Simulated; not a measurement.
A self-consistent single point of a (100) slab of AgI (cut from a parent of space group no. 186; 8 atoms in the cell) with the program.

Method of the run: PBE (plane waves, PAW).

```
CELL_PARAMETERS angstrom
      4.56585     0.00000     0.00000
      0.00000     7.40244     0.00000
      0.00000     0.00000    19.37920
ATOMIC_POSITIONS crystal
  Ag 0.50000 0.00098 0.36121
  Ag 0.00000 0.50098 0.43061
  Ag 0.00000 0.00098 0.56939
  Ag 0.50000 0.50098 0.63879
  I  0.50000 0.37892 0.36121
  I  0.00000 0.87892 0.43061
  I  0.00000 0.37892 0.56939
  I  0.50000 0.87892 0.63879
```

Reference input (self-consistent single point, DFT, PBE, plane waves, default PAW files): basis.ecutwfc = 420 eV; kpoints.mp_grid.grid = 3 2 1; hamiltonian.xc = pbe; hamiltonian.pseudopotentials = {kind: paw} (the program's default PAW files); scf.occupations.method = cold; scf.occupations.width = 0.272 eV; efield.axis = 3; efield.dipole_correction = true. This run's input differs from it in these lines:

Input:
```diff
@@ -18,3 +18,3 @@
 kpoints:
-  mp_grid: { grid: [3, 2, 1] }
+  mp_grid: { grid: [3, 2, 1], shift: [0.5, 0.5, 0.0] }
 hamiltonian:
```

Log, with long lists cut:

```
SCF iter   1: F=—  HF=-60415.241715 eV  |F-HF|=—  |Δ(HF+E_count)|=         —  Δρ=9.06e-4  dr2=8.76e-3  ethr=1.77e-3  p=0.000 e·Å  D=1.26e-13 V/Å  ΔV_dip=-0.00 eV  dr2_dipole=1.97e-7  V_vac-E_F(+/−)=4.00/4.00 eV  ⟨swp⟩=9.0  Hψ=795  notcnv=0
all-band conjugate gradients solve this SCF's bands
efield: sawtooth ramp at fractional position 0.9500 (placed from the atoms, in the widest stretch of the axis that holds none …
   [... lines left out ...]
SCF iter   7: F=—  HF=-60415.248267 eV  |F-HF|=—  |Δ(HF+E_count)|=   1.05e-6  S|Δr|=  8.38e-13  Δρ=3.97e-6  dr2=1.30e-7  ethr=1.35e-9  p=-0.000 e·Å  D=-2.07e-7 V/Å  ΔV_dip=0.00 eV  dr2_dipole=3.95e-14  V_vac-E_F(+/−)=3.98/3.98 eV  ⟨swp⟩=2.0  Hψ=238  notcnv=0
SCF iter   8: F=-60415.248267 eV  HF=-60415.248267 eV  |F-HF|=5.25e-9  |Δ(HF+E_count)|=   1.73e-7  S|Δr|=    0.00e0  Δρ=1.60e-6  dr2=1.90e-8  ethr=6.94e-11  p=0.000 e·Å  D=3.75e-7 V/Å  ΔV_dip=-0.00 eV  dr2_dipole=7.23e-12  V_vac-E_F(+/−)=3.98/3.98 [...]
SCF 1 converged in 8 iterations: F = -60415.248267 eV  dr2 = 1.90e-8
Stability not checked (fill_not_monotonic)
Free energy (F): -60415.248267 eV
F+E_penalty+E_count: -60415.248267 eV  (lagrangian_ev)
Internal energy: -60415.248267 eV  (E = F + TS)
E sigma→0 (E₀):  -60415.248267 eV
Fermi energy:    0.989212 eV
Dipole field:    D = -0.000002 V/Å  (p = -0.000006 e·Å, saw-weighted, corrected)
Work function:   Φ+ = 3.9795 eV   Φ− = 3.9795 eV
Levels:          The Fermi level and band energies are counted from a zero that moves with the ramp; work functions are not
--- Forces (eV/Å), atoms counted from 1 ---
  atom   1  Ag     0.00000000     0.23325272     0.34074264
  atom   2  Ag    -0.00000000    -0.14337341    -0.08334569
  atom   3  Ag    -0.00000000    -0.14337243     0.08334373
  atom   4  Ag     0.00000000     0.23325209    -0.34074614
  atom   5  I     -0.00000000    -0.06260873    -0.31101612
  atom   6  I      0.00000000    -0.02727426    -0.34107447
  atom   7  I      0.00000000    -0.02727434     0.34107954
  atom   8  I     -0.00000000    -0.06260906     0.31101642
```

The run converged in 8 iterations. Against the reference run the free energy drops by 18.7 meV/atom, the largest force goes from 0.401 to 0.413 eV/Å and the gap on the mesh goes from 1.487 to 2.720 eV.

The starting cell comes from a database of computed structures (which also holds hypothetical and non-ambient phases and stackings), without a prior relaxation at this level. The slab is cut from that crystal, and its faces are unrelaxed. Its lattice was rescaled in the plane by a random factor within 2.5 % of one. Spin-orbit coupling is off. Spin polarisation is off, though cut faces can carry moments; a gap of a slab can lie between surface states. Another mesh or the band path of this cell gives a smaller gap, so this value is not converged in the mesh.
